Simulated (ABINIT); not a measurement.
Converging the plane-wave cutoff: Sn (Imma, 2 atoms in the cell)

```
Sn
1.0
   -2.92374     2.92374     1.59477
    2.92374    -2.92374     1.59477
    2.92374     2.92374    -1.59477
Sn
2
Cartesian
  2.92374   0.00000   0.84738
  0.00000   0.00000   0.00000
```

Method: PBE, PAW (JTH v2.0 PBE PAW) (plane waves; ABINIT).

Base settings: pseudos = [Sn.GGA_PBE-JTH.xml]; ecut = 20 Ha; pawecutdg = 40 Ha; pawxcdev = 0; ixc = 11; occopt = 7; tsmear = 0.00367493 Ha; ngkpt = 4 4 4; nshiftk = 1; shiftk = 0 0 0.

Moved along: pawecutdg.

The second cell is the first with its lattice scaled by 0.98.

The mesh stays at the base's, so the ladder's end is converged at best in this setting alone.

Only quantities that move along the ladder and can be compared are tabulated.

The count of work is k-points × plane waves × bands × iterations; it is no time. 

The starting cell has typed, rounded lattice constants, without a prior relaxation at this level. Its lattice was rescaled by up to half a per cent. One atom was moved a little off its site on purpose. Without a gap this mesh is coarse (it stands for a supercell whose shortest vector is 13 Å).

Steps (ecut): 7 Ha; 8 Ha; 9 Ha; 10 Ha; 11 Ha; 14 Ha; 18 Ha; 20 Ha; 24 Ha; 30 Ha; 40 Ha.

Problem. What is the coarsest ecut that holds the energy of the compressed cell less the first within 2 meV/atom of the last step, with all finer ones?

Solution. 14 Ha, at 0.21 of the last step's count of work; the step before is off by 24 meV/atom.

Problem. What is the coarsest ecut that holds the forces within 0.02 eV/Å of the last step, with all finer ones?

Solution. 9 Ha, at 0.100 of the last step's count of work; the step before is off by 0.048 eV/Å.

Problem. What is the coarsest ecut that holds the free energy within 5 meV/atom?

Solution. Not settled: the last two steps still differ by 8.2 meV/atom, over half the tolerance, so the ladder does not show it.

| ecut | free energy less the last step's (meV/atom) | energy of the compressed cell less the first (meV/atom) | pressure (GPa) | largest difference of a force vector from the last step's (eV/Å) | count of work / last |
|---|---|---|---|---|---|
| 7 Ha | 26116.95 | -495.42 | -614.09 | 0.073 | 0.069 |
| 8 Ha | 10932.54 | -48.88 | -300.59 | 0.048 | 0.084 |
| 9 Ha | 4417.85 | 46.19 | -144.13 | 0.017 | 0.100 |
| 10 Ha | 1654.32 | 30.51 | -64.10 | 0.004 | 0.12 |
| 11 Ha | 592.75 | 16.04 | -25.66 | 0.002 | 0.13 |
| 14 Ha | 85.66 | 40.22 | 1.95 | 0.012 | 0.21 |
| 18 Ha | 51.05 | 39.71 | 1.28 | 0.011 | 0.30 |
| 20 Ha | 37.22 | 40.10 | 1.90 | 0.011 | 0.36 |
| 24 Ha | 32.75 | 39.67 | 1.79 | 0.001 | 0.43 |
| 30 Ha | 8.20 | 39.74 | 1.81 | 0.001 | 0.60 |
| 40 Ha | 0.00 | 39.86 | 1.81 | 0.000 | 1.0 |

At the lowest cutoff the pressure lies 616 GPa under the last step's, the usual sign of Pulay stress in an incomplete plane-wave basis.
